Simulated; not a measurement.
Input for In-slab alone, frozen as in the stack:

Input:
```yaml
crystal:
  lattice:
    - [3.153981829, 0.0, 0.0]
    - [-1.576990914, 2.731428387, 0.0]
    - [0.0, 0.0, 32.161]
  atoms:
    - { symbol: In, position: [0.333333333, 0.666666667, 0.464476168] }
    - { symbol: In, position: [0.666666667, 0.333333333, 0.554755674] }
    - { symbol: In, position: [0.0, 0.0, 0.644010694] }
    - { symbol: In, position: [0.333333333, 0.666666667, 0.735087248] }
  symmetry: { detect: true }
basis:
  ecutwfc: 500
  ecutrho_ratio: 4
  xc_grid: 4
kpoints:
  mp_grid: { grid: [15, 15, 1] }
hamiltonian:
  xc: r2scan
  dispersion: none
  pseudopotentials: { kind: paw }
scf:
  n_extra_bands: 16
  occupations: { method: fermi_dirac, width: 0.05 }
  convergence: { dr2_threshold: 0.000000001 }
output:
  eigenvalues: true
efield:
  axis: 3
  dipole_correction: true
```

Calculation: r2SCAN (plane waves to 500 eV, PAW). No spin–orbit coupling. Its k-point mesh 15×15×1, Fermi–Dirac width 0.05 eV. A dipole correction is on.

What does the end of the output print (band table and long remarks left out, numbers rounded to eight decimals)?


```
SCF converged after 14 iterations
an eigenvalue changed by more than its tolerance at an iteration that met the thresholds in force, so the SCF went on 2 times, its first undamped step at …
Free energy (F): -22446.805593 eV
Harris-Foulkes:  -22446.805593 eV  (|F-HF|=1.42e-10)
Internal energy: -22446.788256 eV  (E = F + TS)
E sigma→0 (E₀):  -22446.796925 eV
Entropy (-TS):   -0.017338 eV (-4.334 meV/atom)
Fermi energy:    1.427749 eV
Dipole field:    D = 0.000140 V/Å  (p = 0.000215 e·Å, saw-weighted, corrected)
Work function:   Φ+ = 3.9234 eV   Φ− = 3.9279 eV
Levels:          The Fermi level and band energies are counted from a zero that moves with the ramp; work functions are not
--- Per-component energies (eV) ---
  E_band       = -582.474242
  E_kinetic    = 966.321867
  E_local      = -68184.783022  (includes V_loc(G=0)·N_el)
  E_nonlocal   = 1466.250007
  E_hartree    = 33401.412367
  E_xc         = -806.266224
  E_vxc        = -431.097309  (∫ρ·V_xc dr)
  E_paw        = -16726.078136  (= ΣΔE_a)
  E_vpaw       = -1232.824523  (= ΣTr[D̂ρ^β])
  E_aug_tail   = 0.000031  (compensation charges beyond the density's cutoff)
  E_vtau       = 30.832618  (kinetic-family band-sum trace: ∫τ·v_τ [+ j·A + Jᵃ·Aᵃ] dr)
  E_efield     = 0.000000  (sawtooth field / dipole correction)
  E_vefield    = 0.000047  (∫n·V_field dr)
  E_ewald      = 27432.492672
  E_core_change = 3.862183  (= ΣΔE_core)
  E_smearing   = -0.017338  (= −TS)
  E_closure    = 0.000000  (closes the sum)
  Σ components = -22446.805593   (vs F -22446.805593, Δ=0.00e0)
```

Cost: about 26 core-seconds (a rough figure).
